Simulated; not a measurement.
**A computed series for FeB4: response to strain**

The reference is FeB4 (space group Pnnm, No. 58; non-magnetic).

```xyz
10
Lattice="4.4651 0.0000 0.0000 0.0000 5.2606 0.0000 0.0000 0.0000 2.9887" Properties=species:S:1:pos:R:3 pbc="T T T"
Fe     2.2326     0.0000     0.0000
Fe     0.0000     2.6303     1.4944
B      0.7220     4.5952     1.4944
B      3.7432     0.6655     1.4944
B      2.9545     3.2958     0.0000
B      1.5106     1.9648     0.0000
B      3.3469     4.2743     1.4944
B      1.1182     0.9864     1.4944
B      1.1144     3.6167     0.0000
B      3.3507     1.6439     0.0000
```

Cartesian axes are those of the cell as printed.

Strains are applied to the cell and any free atomic positions relax; under biaxial strain the out-of-plane vector relaxes too.

The values are results of Kohn–Sham DFT with the PBEsol functional, run with PAW and 420 eV plane waves, no SOC, not measurements.

Notes on the quantities. pressure: mean of the normal stresses, compression positive.

| variant | pressure | volume per atom |
|---|---|---|
| base | 0.0 GPa | 7.02 Å³ |
| biaxial strain −2.65 %, plane normal [001] | [?] | [?] |
| isotropic strain −5.31 % | 66.9 GPa | 5.96 Å³ |
| uniaxial strain ε_xx = −2.28 % | 6.1 GPa | 6.86 Å³ |

Q: Fill in the withheld entries from the trend.

A: 
- biaxial strain −2.65 %, plane normal [001], pressure: 12.7 GPa
- biaxial strain −2.65 %, plane normal [001], volume per atom: 6.78 Å³

The k-mesh was thinned below the usual density for a cell of low symmetry. Without a gap, meshes like the base's 9×8×14 leave anisotropic stresses uncertain by several tenths of a GPa, and small strain energies with them. Stability against distortions was not tested. Seeded moments were not kept for the base. All final runs are without spin polarisation.
